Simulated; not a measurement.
What Lu on a Sr site, symmetric start does to Sr

Consider a 12-atom supercell of Sr in the fcc (Cu type) structure (space group Fm-3m, No. 225; a = 6.029 Å) at its relaxed geometry.

It is then changed as follows: one Sr atom is replaced by Lu, atoms relaxed at fixed cell.

All numbers come from PBE/PAW, no SOC. Γ-centred 5×4×5 mesh, Fermi–Dirac width 0.05 eV.

```json
[
 {"quantity": "pressure", "base": "0.0 GPa", "changed": "-0.6 GPa", "shift": "-0.66 GPa"},
 {"quantity": "energy gained by relaxation", "base": "–", "changed": "0.07 eV", "shift": "–"},
 {"quantity": "largest displacement of a host atom from its site in the perfect cell", "base": "–", "changed": "0.12 Å", "shift": "–"},
 {"quantity": "mean distance from the defect site to its nearest host atoms", "base": "4.26 Å", "changed": "4.18 Å", "shift": "-0.08 Å"}
]
```

Final structure:

```
CELL_PARAMETERS angstrom
      0.00000     6.02892     6.02892
      6.02892    -6.02892     6.02892
      6.02892     6.02892     0.00000
ATOMIC_POSITIONS crystal
  Lu 0.00000 0.00000 0.00000
  Sr 0.00000 0.00000 0.50000
  Sr 0.16269 0.32310 0.16269
  Sr 0.16269 0.32310 0.67462
  Sr 0.33333 0.65848 0.33333
  Sr 0.32538 0.67690 0.83731
  Sr 0.50000 0.00000 0.00000
  Sr 0.50000 0.00000 0.50000
  Sr 0.67462 0.32310 0.16269
  Sr 0.66667 0.34152 0.66667
  Sr 0.83731 0.67690 0.32538
  Sr 0.83731 0.67690 0.83731
```

The cell is small, so the values are those of an ordered compound at a high defect concentration; dilute-limit values will differ. The defect started on the symmetric site and kept its symmetry, so it may sit on a saddle. The defect cell is not spin-polarised.
